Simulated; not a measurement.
CsSnI3: element substitutions

Take CsSnI3 in the cubic perovskite structure (space group Pm-3m, No. 221) as the base.

```xyz
5
Lattice="6.2236 0.0000 0.0000 0.0000 6.2236 0.0000 0.0000 0.0000 6.2236" Properties=species:S:1:pos:R:3 pbc="T T T"
Cs     0.0000     0.0000     0.0000
Sn     3.1118     3.1118     3.1118
I      0.0000     3.1118     3.1118
I      3.1118     3.1118     0.0000
I      3.1118     0.0000     3.1118
```

Each row replaces one element on all its sites; cell and atoms are relaxed.

The values are results of r2SCAN, no SOC, not measurements.

```
change      density  shortest interatomic distance
-------  ----------  -----------------------------
base     4.36 g/cm³                        3.112 Å
Sn → Mo  5.55 g/cm³                        2.836 Å
I → Te   5.25 g/cm³                        2.927 Å
Cs → La  4.83 g/cm³                        3.015 Å
```

Stability against distortions was not tested. As relaxed here, CsMoI3, CsSnTe3 and LaSnI3 are hypothetical phases, not in the database extracts checked. All final runs are without spin polarisation. An odd electron count without spin: CsSnTe3. Many cubic perovskites are stable only at high temperature; tilts and polar distortions were not tested. CsMoI3 has a high density of states at the Fermi level and may be magnetic at this level.
